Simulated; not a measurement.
# Al2O3, response to strain

Base system: Al2O3 in the corundum structure (space group R-3c, No. 167; a = 4.774 Å, c = 13.015 Å (hexagonal axes)).

Strains are applied to the cell and any free atomic positions relax.

The values are results of PBEsol (PAW, without spin-orbit coupling), not measurements.

Computed cases, in order: the unstrained base; isotropic strain +0.75 %; isotropic strain +1.50 %; isotropic strain +2.25 %; isotropic strain +3.00 %.

**Question.** Between which two neighbouring cases does the gap turn between direct and indirect?

**Answer.** Between isotropic strain +1.50 % (5.49 eV, direct at Γ) and isotropic strain +2.25 % (5.22 eV, indirect, Γ–S₀ (25 % along) → Γ). The whole series: the unstrained base: 6.03 eV, direct at Γ; isotropic strain +0.75 %: 5.76 eV, direct at Γ; isotropic strain +1.50 %: 5.49 eV, direct at Γ; isotropic strain +2.25 %: 5.22 eV, indirect, Γ–S₀ (25 % along) → Γ; isotropic strain +3.00 %: 4.96 eV, indirect, Γ–S₀ (25 % along) → Γ.

The turn is a subtle one: the conduction minimum stays at Γ, while the top valence band is nearly flat around Γ across the c axis (hole masses of about 6.5 m_e in the unstrained base), so its maximum moves off Γ with little effect on the size of the gap. The band edges were sought on a discrete set of k-points, so the strain at which the turn comes is approximate.

Stability against distortions was not tested.
